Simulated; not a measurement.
The starting structures come from a database of crystals and need not be the phases stable at ambient conditions.

 Where the default PAW files enter, the runs use the earlier of the program's two default sets.

Consider the following.

```
CELL_PARAMETERS angstrom
      3.18832     0.00000     0.00000
      0.00000     5.29007     0.00000
      1.59416     0.00000     2.76117
ATOMIC_POSITIONS crystal
  B  0.66667 0.49959 0.66667
  B  0.33333 0.99959 0.33333
  P  0.66667 0.12541 0.66667
  P  0.33333 0.62541 0.33333
```

Space group of this cell: P6_3mc, wurtzite. The cell is taken as given.

The current runs along the normal of the first two printed vectors, the (100) plane. All runs by the program, plane waves and PAW, without spin-orbit coupling; the base is r2SCAN.

```csv
run,mean pressure (GPa),gap (eV),mid-gap κ (1/Å)
base,0.4,1.18,0.165
all lengths scaled by 0.98,12.1,0.91,0.150
all lengths scaled by 1.02,-8.7,1.45,0.166
lda in place of r2scan,-4.7,0.91,___
"lengths across the current scaled by 1.02, ions clamped",-5.8,___,___
"lengths along the current scaled by 0.97, ions clamped",6.1,0.97,0.157
"lengths along the current scaled by 1.03, ions clamped",-4.2,1.06,0.146
pbesol in place of r2scan,-1.4,___,___
```

Q: Fill in the missing entries.

A: 
- lda in place of r2scan, mid-gap κ (1/Å): 0.152
- lengths across the current scaled by 1.02, ions clamped, gap (eV): 1.23
- lengths across the current scaled by 1.02, ions clamped, mid-gap κ (1/Å): 0.169
- pbesol in place of r2scan, gap (eV): 0.87
- pbesol in place of r2scan, mid-gap κ (1/Å): 0.147
